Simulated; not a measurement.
NaCl: response to strain

Base system: NaCl in the rock salt structure (space group Fm-3m, No. 225; a = 5.696 Å). Axes: x, y, z lie along the cube axes.

Strains are applied to the cell and any free atomic positions relax; under biaxial strain the out-of-plane vector relaxes too.

Computed with PBE (PAW; 420 eV plane waves; without spin-orbit coupling).

| case | band gap | volume per atom | electron mass |
|---|---|---|---|
| base | 5.00 eV | 23.09 Å³ | 0.40 mₑ (at Γ) |
| biaxial strain −2.50 %, plane normal [111], relaxed out of plane | 5.04 eV | 22.38 Å³ | 0.39 mₑ out of plane, 0.41 mₑ in plane (at Γ) |
| biaxial strain −2.08 %, plane normal [111], relaxed out of plane | 5.04 eV | 22.50 Å³ | – |
| biaxial strain −1.67 %, plane normal [111], relaxed out of plane | [?] | [?] | 0.40 mₑ (at Γ) |
| biaxial strain −1.25 %, plane normal [111], relaxed out of plane | 5.02 eV | 22.74 Å³ | 0.40 mₑ (at Γ) |
| biaxial strain −0.42 %, plane normal [111], relaxed out of plane | 5.01 eV | 22.98 Å³ | 0.40 mₑ (at Γ) |
| biaxial strain +0.42 %, plane normal [111], relaxed out of plane | 4.96 eV | 23.22 Å³ | 0.40 mₑ (at Γ) |
| biaxial strain +0.83 %, plane normal [111], relaxed out of plane | 4.92 eV | 23.33 Å³ | 0.40 mₑ (at Γ) |
| biaxial strain +1.67 %, plane normal [111], relaxed out of plane | 4.85 eV | 23.57 Å³ | 0.40 mₑ (at Γ) |
| biaxial strain +2.08 %, plane normal [111], relaxed out of plane | 4.82 eV | 23.68 Å³ | 0.41 mₑ (at Γ) |

**Question.** What belongs in the blanks?

**Answer.** 
- biaxial strain −1.67 %, plane normal [111], relaxed out of plane, band gap: 5.03 eV
- biaxial strain −1.67 %, plane normal [111], relaxed out of plane, volume per atom: 22.62 Å³

Effective masses come from finite differences of ±0.01 Å⁻¹. Stability against distortions was not tested.
